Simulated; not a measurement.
**Worked sum: surface energy of the TiO2(110) slab, the mean of its two faces**

Subject: the surface energy of the TiO2(110) slab, the mean of its two faces. Reaction: 8 TiO2 (rutile) → cell A.

A: a slab of TiO2 (rutile, P4₂/mnm) cut along (110), 24 atoms, rectangular cell of 2.96 × 6.57 Å (19.5 Å²), symmetry Pmma, 12.7 Å thick under 16 Å of vacuum, in-plane vectors held at the crystal's; planes from bottom to top: (O | Ti2O2 | O) × 4; all atoms within 0.5 Å of the crystal's sites, so no reconstruction; spin state with PBE: run without spin.

Setting: static, neutral cells (PAW) whose structures rest at the PBE level. The program runs with its default PAW set. Larger cells are relaxed from a start prepared with the learned potential CHGNet till forces fall under 0.03 eV/Å, which some starts already meet. A dispersion term (D3(BJ), or D4 for r2SCAN) was computed beside these levels and is taken off wherever the name lacks it.

Total energies of the cells in eV, at zero smearing width. They compare only within one column; the weights balance every element.

```
cell               atoms  weight           PBE
-----------------  -----  ------  ------------
A: TiO2(110) slab     24      +1  -29108.41617
TiO2 (rutile)          6      −4   -7277.30519
```

PBE: (-29108.41617) − 4 × (-7277.30519) = 0.8046 eV; dividing by 2 × 19.463 Å² and converting at 16.022 J/m² per eV/Å² gives 0.33 J/m².
